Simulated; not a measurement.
Zinc-blende ZnO (not the stable wurtzite phase) under biaxial tension, which lowers its space group to I-4m2, r2SCAN with spin-orbit coupling, rigid bands run with an electronic-structure code. Condition of this run: biaxial stress xx = yy = -2 GPa (compression positive) (the target of the relaxation). Band gap 1.03 eV, N_c = 2.02e18 cm⁻³ and N_v = 3.39e19 cm⁻³ at 300 K, conductivity masses along x (a = (0.00, 2.33, 2.20) Å; b = (2.33, 0.00, 2.20) Å; c = (2.33, 2.33, 0.00) Å) of 0.199 mₑ (electrons) and 1.52 mₑ (holes). Take k_BT = 0.02585 eV.

Q: What built-in voltage has an abrupt junction with N_A = 1e16 and N_D = 1e17 cm⁻³, all dopants ionised?

A: V_bi = E_g/e − (k_BT/e) ln(N_c N_v/(N_A N_D)) = 1.03 − 0.02585 × 11.13 = 0.74 V, for the computed gap.

Q: What thermal injection velocity √(2k_BT/πm) limits a ballistic channel along the direction named?

A: 1.21e7 cm/s for electrons and 4.36e6 cm/s for holes, a ratio of √(m_h/m_e) = 2.76, for dilute carriers.

Q: A film of it is 5 nm thick, with its normal along the direction named. Estimate the confinement energies in an infinite well.

A: ħ²π²/(2m t²) = 0.376 eV·nm²/(m/mₑ × t²) gives 75.6 meV for electrons and 9.90 meV for holes, so the gap would widen to about 1.12 eV. Finite barriers and nonparabolic bands lower this, and with several valleys or bands the heaviest mass along the normal sets the lowest level, not this average.

Rigid bands with the computed gap, which r2SCAN puts far too low in ZnO, so a real junction's built-in voltage would be much higher; masses take one relaxation time for all states.
